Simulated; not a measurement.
**Response to strain in MgSe**

Take MgSe in the rock salt structure (space group Fm-3m, No. 225) as the base.

```yaml
crystal:
  lattice:
    - [0.00000, 2.75415, 2.75415]
    - [2.75415, 0.00000, 2.75415]
    - [2.75415, 2.75415, 0.00000]
  atoms:
    - { symbol: Se, position: [0.00000, 0.00000, 0.00000] }
    - { symbol: Mg, position: [0.50000, 0.50000, 0.50000] }
```

Cartesian axes are those of the cell as printed.

Strains are applied to the cell and any free atomic positions relax; under biaxial strain the out-of-plane vector relaxes too.

Calculations: unnamed code, PBE, PAW, cutoff 420 eV, scalar-relativistic without spin-orbit coupling, earlier PAW set.

Notes on the quantities. energy relative to the base: free energy F.

| variant | energy relative to the base | volume per atom | band gap | gap character | smallest direct gap |
|---|---|---|---|---|---|
| base | 0 meV/atom | 20.89 Å³ | 1.77 eV | indirect, Γ → X | 2.40 eV |
| biaxial strain +1.48 %, plane normal [001], relaxed out of plane | +3.4 meV/atom | 21.33 Å³ | 1.64 eV | indirect, Γ → M | 2.23 eV |
| biaxial strain +2.61 %, plane normal [001], relaxed out of plane | +10 meV/atom | 21.67 Å³ | 1.55 eV | indirect, Γ → M | 2.11 eV |
| biaxial strain −4.10 %, plane normal [111], relaxed out of plane | +32 meV/atom | 19.66 Å³ | 1.59 eV | indirect, Γ → F | 2.47 eV |
| biaxial strain +2.17 %, plane normal [111], relaxed out of plane | +7.7 meV/atom | 21.55 Å³ | 1.51 eV | indirect, Γ → F | 1.99 eV |
| isotropic strain −4.33 % | +76 meV/atom | 18.29 Å³ | 1.99 eV | indirect, Γ → X | 3.34 eV |
| isotropic strain −1.32 % | +6.4 meV/atom | 20.07 Å³ | 1.84 eV | indirect, Γ → X | 2.66 eV |
| isotropic strain +5.85 % | +102 meV/atom | 24.78 Å³ | 1.44 eV | direct at Γ | – |
| uniaxial strain ε_yy = +3.05 % | +6.1 meV/atom | 21.53 Å³ | 1.59 eV | indirect, Γ → X | 2.12 eV |
| tensor shear ε_yz = −3.66 % | +15 meV/atom | 20.86 Å³ | 1.28 eV | indirect, Γ → X | 1.97 eV |

No phonon test of stability was made. Labels are those of the standard path for the cell's own space group.
